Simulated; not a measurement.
Step 3 of the relaxation of Ga on the Cu site in chalcopyrite CuGaSe2, charge 0: positions (Å) and forces (eV/Å). Method: PBE, PAW (plane waves to 420 eV). 2×2×2 shifted k-points, no spin polarisation. The relaxation began from host sites, with small random moves.

```
64
Lattice="11.3397 0.0000 0.0000 0.0000 11.3397 0.0000 0.0000 0.0000 11.2672" Properties=species:S:1:pos:R:3:forces:R:3 pbc="T T T"
Ga     0.0133     0.0016    -0.0087   -0.0364    0.0187    0.0404
Cu    -0.0544     2.8535     2.8418    0.0355   -0.0346   -0.0900
Cu     2.8653     0.0660     8.4480   -0.0641   -0.0513    0.0461
Cu     2.8353     2.8419     5.6193   -0.0138    0.0016   -0.0099
Ga    -0.0023     0.0005     5.6357   -0.0104   -0.0044    0.0125
Ga     0.0290     2.9148     8.3630   -0.1623   -0.1331    0.1362
Ga     2.9042    -0.0286     2.9036   -0.1305    0.1571   -0.1428
Ga     2.9103     2.9369    -0.0326   -0.1072   -0.1525    0.1732
Se     1.5337     1.5493     1.5319    0.0868   -0.0458   -0.0490
Se     1.4181     4.2030     4.2018   -0.0285    0.0417    0.0871
Se     1.4081     4.3200     9.8487    0.0416   -0.0341    0.0143
Se     1.4598     1.4224     7.0221   -0.0032    0.0272    0.0505
Se     4.2059     4.2485     7.0292    0.0260    0.0309    0.0127
Se     4.2749     1.4108     9.8628   -0.0278    0.0096    0.0068
Se     4.2779     1.4610     4.2601    0.0456   -0.0505    0.0624
Se     4.3308     4.2878     1.4381    0.0164    0.0093   -0.0308
Cu    -0.0015     5.6710     0.0157   -0.0010    0.0041    0.0155
Cu     0.0320     8.4785     2.8384   -0.0158    0.0425   -0.0721
Cu     2.8278     5.6712     8.4329    0.0100   -0.0018   -0.0071
Cu     2.8390     8.5076     5.6499   -0.0030    0.0082    0.0008
Ga    -0.0037     5.6700     5.5874   -0.0015    0.0051    0.0029
Ga    -0.0366     8.4329     8.3665    0.1617    0.1305    0.1464
Ga     2.8442     5.6635     2.8375   -0.0121    0.0105   -0.0168
Ga     2.9270     8.4327     0.0336   -0.1511    0.0873   -0.1606
Se     1.4004     7.0760     1.4164    0.0053    0.0156   -0.0075
Se     1.4131     9.8785     4.2457    0.0367   -0.0016   -0.0432
Se     1.5440     9.8118     9.7362   -0.0274   -0.1300    0.0205
Se     1.4573     7.0643     7.0082   -0.0445   -0.0614   -0.0559
Se     4.1920     9.9176     7.0764    0.0679    0.0439   -0.0976
Se     4.2817     7.0011     9.8401    0.0120   -0.0050    0.0398
Se     4.2456     7.1307     4.2419    0.0154   -0.0311   -0.0044
Se     4.3118     9.9309     1.4199   -0.0258   -0.0442   -0.0024
Cu     5.6709     0.0010    -0.0045    0.0036    0.0000   -0.0120
Cu     5.6700     2.8304     2.8359    0.0050   -0.0028   -0.0136
Cu     8.4635    -0.0505     8.4442    0.0776    0.0394    0.0609
Cu     8.4940     2.8341     5.6493    0.0011   -0.0083    0.0011
Ga     5.6633    -0.0054     5.6845    0.0027    0.0017    0.0048
Ga     5.6795     2.8511     8.4310   -0.0029   -0.0102    0.0143
Ga     8.4394     0.0131     2.8963    0.0957   -0.1310   -0.1141
Ga     8.4135     2.9027     0.0311    0.1346   -0.0867   -0.1523
Se     7.0306     1.4063     1.4234    0.0163    0.0495   -0.0086
Se     7.0851     4.2059     4.2407   -0.0146    0.0380   -0.0091
Se     7.0513     4.3310     9.8409   -0.0063    0.0083    0.0271
Se     7.1351     1.4203     7.0658   -0.0628   -0.0303   -0.0694
Se     9.8698     4.2814     7.0080    0.0622    0.0402   -0.0595
Se     9.8003     1.5331     9.7349    0.0240    0.0695    0.0419
Se     9.9142     1.4569     4.2478   -0.0326   -0.0166   -0.0418
Se     9.9336     4.2662     1.4131    0.0008   -0.0254    0.0033
Cu     5.6704     5.6684     0.0075   -0.0038    0.0048   -0.0044
Cu     5.6602     8.5084     2.8366    0.0060   -0.0080   -0.0028
Cu     8.5008     5.6681     8.4365   -0.0021    0.0094    0.0093
Cu     8.4937     8.4977     5.6286    0.0130   -0.0047    0.0013
Ga     5.6639     5.6664     5.6323   -0.0012    0.0017    0.0029
Ga     5.6523     8.4840     8.4349    0.0009    0.0140    0.0042
Ga     8.4884     5.6733     2.8371    0.0071   -0.0075   -0.0137
Ga     8.4200     8.4043    -0.0344    0.1195    0.1459    0.1707
Se     7.0046     7.0534     1.4394   -0.0270   -0.0189   -0.0337
Se     7.0563     9.8733     4.2624   -0.0439    0.0545    0.0441
Se     7.0609     9.9287     9.8578    0.0204    0.0062    0.0074
Se     7.1202     7.0829     7.0320   -0.0162   -0.0031    0.0070
Se     9.8712     9.9223     7.0267    0.0073   -0.0256    0.0343
Se     9.9254     7.0236     9.8511   -0.0419    0.0189   -0.0040
Se     9.9057     7.1353     4.2083    0.0465   -0.0416    0.0722
Se     9.8093     9.7916     1.5165   -0.0839    0.0564   -0.0459
```

The cell's energy here lies 0.052 eV above the relaxed end, reached after 6 steps.
